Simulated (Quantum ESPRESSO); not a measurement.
Worked example: zone-centre phonon calculation of Si2Ni (Fm-3m, 3 atoms in the cell) in Quantum ESPRESSO.

Level of theory: PBE, SSSP 1.1.2 efficiency (PBE) pseudopotentials (plane waves; Quantum ESPRESSO).

```yaml
crystal:
  lattice:
    - [0.00000, 2.71578, 2.71578]
    - [2.71578, 0.00000, 2.71578]
    - [2.71578, 2.71578, 0.00000]
  atoms:
    - { symbol: Si, position: [0.25000, 0.25000, 0.25000] }
    - { symbol: Si, position: [0.75000, 0.75000, 0.75000] }
    - { symbol: Ni, position: [0.00000, 0.00000, 0.00000] }
```

Reference input (self-consistent single point, DFT, PBE, plane waves, SSSP 1.1.2 efficiency (PBE) pseudopotentials): ecutwfc = 50 Ry; ecutrho = 400 Ry; occupations = smearing; smearing = gauss; degauss = 0.0036749 Ry; potentials = {Si: Si.pbe-n-rrkjus_psl.1.0.0.UPF, Ni: ni_pbe_v1.4.uspp.F.UPF}; K_POINTS = automatic 11 11 11 0 0 0; conv_thr = 1e-10 Ry; mixing_beta = 0.3. This run's input differs from it in these lines:

```diff
@@ -12,4 +12,4 @@
    ntyp = 2,
-   ecutwfc = 50,
-   ecutrho = 400,
+   ecutwfc = 35,
+   ecutrho = 280,
    occupations = 'smearing',
```

Step 2 (ph.x):

```fortran
phonons at the zone centre
&INPUTPH
   prefix = 'si2ni',
   outdir = './work',
   tr2_ph = 1.0d-14,
   fildyn = 'dyn.G',
/
0.0 0.0 0.0
```

Step 3 (dynmat.x):

```fortran
&INPUT
   fildyn = 'dyn.G',
   asr = 'crystal',
/
```

The program printed (abridged):

Output of step 1:

```
     Self-consistent Calculation

     iteration #  1     ecut=    35.00 Ry     beta= 0.30

     total energy              =    -349.21902889 Ry
     estimated scf accuracy    <      51.97162996 Ry

     iteration #  2     ecut=    35.00 Ry     beta= 0.30

     total energy              =    -366.15183897 Ry
     estimated scf accuracy    <      18.07806646 Ry

     iteration #  3     ecut=    35.00 Ry     beta= 0.30

     total energy              =    -366.30747254 Ry
     estimated scf accuracy    <       4.33366157 Ry

   [... 22 blocks of this kind left out ...]

     iteration # 26     ecut=    35.00 Ry     beta= 0.30

     total energy              =    -366.16835157 Ry
     estimated scf accuracy    <          2.3E-09 Ry

     iteration # 27     ecut=    35.00 Ry     beta= 0.30
     End of self-consistent calculation

     the Fermi energy is    12.9139 ev

!    total energy              =    -366.16835157 Ry
     estimated scf accuracy    <          1.3E-12 Ry
     smearing contrib. (-TS)   =      -0.00011431 Ry
     internal energy E=F+TS    =    -366.16823725 Ry

     convergence has been achieved in  27 iterations

     Forces acting on atoms (cartesian axes, Ry/au):

     atom    1 type  1   force =     0.00000000    0.00000000    0.00000000
   [... zero for the other atoms too ...]

     Total force =     0.000000     Total SCF correction =     0.000000

          total   stress  (Ry/bohr**3)                   (kbar)     P=     -117.76
  -0.00080050   0.00000000   0.00000000         -117.76        0.00        0.00
   0.00000000  -0.00080050   0.00000000            0.00     -117.76        0.00
   0.00000000   0.00000000  -0.00080050            0.00        0.00     -117.76

   JOB DONE.
```

Output of step 2:

```
     Reading xml data from directory:

     ./work/si2ni.save/

     G-vector sticks info
     --------------------
     sticks:   dense  smooth     PW     G-vecs:    dense   smooth      PW
     Sum        1027     511    163                21547     7631    1411

     Reading collected, re-writing distributed wavefunctions in ./work/

     Number and degeneracy of irreps per q-point
       N         xq(1)         xq(2)         xq(3)   N irreps
       1   0.000000000   0.000000000   0.000000000       3
        3   3   3

     Calculation of q =    0.0000000   0.0000000   0.0000000

     phonons at the zone centre

     bravais-lattice index     =            0
     lattice parameter (alat)  =       7.2579  a.u.
     unit-cell volume          =     270.3394 (a.u.)^3
   [... lines left out ...]
     Q(r) pseudized with 10 coefficients,  rinner =    0.980   0.980   0.980
                                                       0.980   0.980

     Mode symmetry, O_h (m-3m)  point group:

     Atomic displacements:
     There are    3 irreducible representations

     Representation     1      3 modes -  To be done

     Representation     2      3 modes -  To be done

     Representation     3      3 modes -  To be done

     Alpha used in Ewald sum =   2.7000
     Representation #   1 modes #   1   2   3

     Self-consistent Calculation

      iter #   1   av.it.:   6.9
      thresh= 1.000E-02 alpha_mix =  0.700 |ddv_scf|^2 =  4.378E-08

      iter #   2   av.it.:  17.1
      thresh= 2.092E-05 alpha_mix =  0.700 |ddv_scf|^2 =  4.035E-09

   [... 2 blocks of this kind left out ...]

      iter #   5   av.it.:  17.9
      thresh= 3.708E-08 alpha_mix =  0.700 |ddv_scf|^2 =  1.697E-15
     End of self-consistent calculation

     Convergence has been achieved

     Representation #   2 modes #   4   5   6

     Self-consistent Calculation

      iter #   1   av.it.:  12.1
      thresh= 1.000E-02 alpha_mix =  0.700 |ddv_scf|^2 =  1.082E-05

      iter #   2   av.it.:  18.4
      thresh= 3.290E-04 alpha_mix =  0.700 |ddv_scf|^2 =  7.616E-07

   [... 3 blocks of this kind left out ...]

      iter #   6   av.it.:  18.0
      thresh= 4.770E-08 alpha_mix =  0.700 |ddv_scf|^2 =  1.436E-15

     End of self-consistent calculation

     Convergence has been achieved

     Representation #   3 modes #   7   8   9

     Self-consistent Calculation

      iter #   1   av.it.:   6.1
      thresh= 1.000E-02 alpha_mix =  0.700 |ddv_scf|^2 =  1.956E-08

      iter #   2   av.it.:  17.1
      thresh= 1.399E-05 alpha_mix =  0.700 |ddv_scf|^2 =  1.738E-09

   [... lines left out ...]
     freq (    7) =       9.805493 [THz] =     327.076050 [cm-1]
     freq (    8) =       9.805493 [THz] =     327.076050 [cm-1]
     freq (    9) =       9.805493 [THz] =     327.076050 [cm-1]
 **************************************************************************

     Mode symmetry, O_h (m-3m)  point group:

     freq (   1-   3) =        -12.7  [cm-1]   --> T_1u G_15  G_4- I
     freq (   4-   6) =        301.0  [cm-1]   --> T_1u G_15  G_4- I
     freq (   7-   9) =        327.1  [cm-1]   --> T_2g G_25' G_5+ R
   JOB DONE.
```

Output of step 3:

```
     diagonalizing the dynamical matrix ...

 q =      0.00000000     0.00000000     0.00000000
 **************************************************************************
     freq (    1) =      -0.000000 [THz] =      -0.000006 [cm-1]
 (  0.168324  -0.000000    -0.483399   0.000000     0.267069  -0.000000   )
 (  0.168324  -0.000000    -0.483399   0.000000     0.267069  -0.000000   )
 (  0.168324  -0.000000    -0.483399   0.000000     0.267069  -0.000000   )
     freq (    2) =      -0.000000 [THz] =      -0.000003 [cm-1]
 (  0.072281   0.000000     0.296079  -0.000000     0.490353   0.000000   )
 (  0.072281   0.000000     0.296079  -0.000000     0.490353   0.000000   )
 (  0.072281   0.000000     0.296079  -0.000000     0.490353   0.000000   )
     freq (    3) =       0.000000 [THz] =       0.000001 [cm-1]
 ( -0.547518   0.000000    -0.109525   0.000000     0.146840   0.000000   )
 ( -0.547518   0.000000    -0.109525   0.000000     0.146840   0.000000   )
 ( -0.547518   0.000000    -0.109525   0.000000     0.146840   0.000000   )
     freq (    4) =       9.022746 [THz] =     300.966397 [cm-1]
 (  0.552067  -0.000000     0.195380  -0.000000    -0.000000   0.000000   )
 (  0.552067
     Polarizability (A^3 units)
     multiply by 1.000000 for Clausius-Mossotti correction
         0.000000    0.000000    0.000000
         0.000000    0.000000    0.000000
         0.000000    0.000000    0.000000

     IR activities are in (D/A)^2/amu units

# mode   [cm-1]    [THz]      IR
    1     -0.00   -0.0000    0.0000
    2     -0.00   -0.0000    0.0000
    3      0.00    0.0000    0.0000
   [... 6 lines left out ...]

   JOB DONE.
  -0.000000   0.000000   )
 ( -0.000000   0.000000    -0.000000   0.000000     0.000000   0.000000   )
     freq (    8) =       9.805493 [THz] =     327.076045 [cm-1]
 (  0.000000   0.000000     0.000000   0.000000     0.707107   0.000000   )
 (  0.000000   0.000000    -0.000000   0.000000    -0.707107   0.000000   )
 ( -0.000000   0.000000    -0.000000   0.000000     0.000000   0.000000   )
     freq (    9) =       9.805493 [THz] =     327.076045 [cm-1]
 (  0.695580   0.000000    -0.127153   0.000000     0.000000   0.000000   )
 ( -0.695580   0.000000     0.127153   0.000000    -0.000000   0.000000   )
 ( -0.000000   0.000000    -0.000000   0.000000     0.000000   0.000000   )
 **************************************************************************
```

The run converged in 27 iterations. 

Summary of the result:
| Quantity | Result |
|---|---|
| Free energy E − TS | -4981.9742 eV |
| Fermi level (on the code's own zero) | 12.91 eV |
| Pressure | -11.78 GPa |
| Zone-centre frequencies (cm⁻¹; negative means imaginary) | 0, 0, 0, 301, 301, 301, 327, 327, 327 |

The starting cell comes from a database of computed structures (which also holds hypothetical and non-ambient phases and stackings), without a prior relaxation at this level. Its lattice was rescaled by a random factor within 2.5 % of one. Spin polarisation is off. The pressure of about -12 GPa is mostly an artefact of the low cutoff, not a sign of a stretched cell: the reference input at 50 Ry gives +1.33 GPa for the same cell.
